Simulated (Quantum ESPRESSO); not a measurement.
Quantum ESPRESSO run on LiNbO₃ (R3c, 10 atoms in the cell): self-consistent single point.

Computed with RPBE, PseudoDojo standard norm-conserving (PBE) pseudopotentials (plane waves; Quantum ESPRESSO).

```xyz
10
Lattice="2.6765 -1.5453 4.7123 0.0000 3.0905 4.7123 -2.6765 -1.5453 4.7123" Properties=species:S:1:pos:R:3 pbc="T T T"
Li     0.0000     0.0000     4.0643
Li     0.0000     0.0000    11.1327
Nb     0.0000     0.0000     0.1810
Nb     0.0000     0.0000     7.2493
O      1.0272    -1.2782     5.8903
O      0.5934     1.5287     5.8903
O     -1.6206    -0.2505     5.8903
O      1.6493     0.2670     8.2464
O     -1.0559     1.2948     8.2464
O     -0.5934    -1.5618     8.2464
```

Reference input (self-consistent single point, DFT, PBEsol, plane waves, PseudoDojo standard norm-conserving (PBESOL) pseudopotentials): ecutwfc = 85 Ry; occupations = smearing; smearing = methfessel-paxton; degauss = 0.0036749 Ry; potentials = {Li: Li.upf, Nb: Nb.upf, O: O.upf}; K_POINTS = automatic 4 4 4 0 0 0; conv_thr = 1e-10 Ry; mixing_beta = 0.7. This run's input differs from it in these lines:

```diff
@@ -18,2 +18,3 @@
  degauss = 0.0036749
+ input_dft = 'rpbe'
 /
```

Its files differ too (potentials: PseudoDojo standard norm-conserving (PBE)).

Output (repeated stretches shortened):

```
     Self-consistent Calculation

     iteration #  1     ecut=    85.00 Ry     beta= 0.70

     total energy              =    -474.97171369 Ry
     estimated scf accuracy    <       5.24121239 Ry

     iteration #  2     ecut=    85.00 Ry     beta= 0.70

     total energy              =    -471.88980363 Ry
     estimated scf accuracy    <      30.48484260 Ry

     iteration #  3     ecut=    85.00 Ry     beta= 0.70

     total energy              =    -477.76828361 Ry
     estimated scf accuracy    <       0.70145796 Ry

   [... 9 blocks of this kind left out ...]

     iteration # 13     ecut=    85.00 Ry     beta= 0.70

     total energy              =    -477.69547869 Ry
     estimated scf accuracy    <          8.2E-10 Ry

     iteration # 14     ecut=    85.00 Ry     beta= 0.70
     End of self-consistent calculation

     the Fermi energy is     6.8956 ev

!    total energy              =    -477.69547869 Ry
     estimated scf accuracy    <          1.8E-11 Ry
     smearing contrib. (-TS)   =       0.00000000 Ry
     internal energy E=F+TS    =    -477.69547869 Ry

     convergence has been achieved in  14 iterations

     Forces acting on atoms (cartesian axes, Ry/au):

     atom    1 type  1   force =     0.00000000   -0.00000000    0.00306916
     atom    2 type  1   force =    -0.00000000    0.00000000    0.00306916
     atom    3 type  2   force =     0.00000000    0.00000000    0.03314308
     atom    4 type  2   force =     0.00000000    0.00000000    0.03314308
     atom    5 type  3   force =     0.01134057   -0.00009827   -0.01207075
   [... lines left out ...]

     Total force =     0.062143     Total SCF correction =     0.000001

          total   stress  (Ry/bohr**3)                   (kbar)     P=      -68.08
  -0.00049632   0.00000000   0.00000000          -73.01        0.00        0.00
   0.00000000  -0.00049632  -0.00000000            0.00      -73.01       -0.00
   0.00000000  -0.00000000  -0.00039578            0.00       -0.00      -58.22

   JOB DONE.
```

The run converged in 14 iterations. Against the reference run the pressure goes from -14.37 to -6.81 GPa, the largest force goes from 0.795 to 0.852 eV/Å and the gap on the mesh goes from 2.765 to 2.835 eV.

The starting cell was generated: these elements placed on a structure prototype, without a prior relaxation; it need not be a known phase or ordering of this composition. Its lattice was rescaled by a random factor within 2.5 % of one. With a pressure of about -7 GPa the cell is away from its equilibrium volume at this level.

Cost on one core of a shared machine: roughly 3 min.
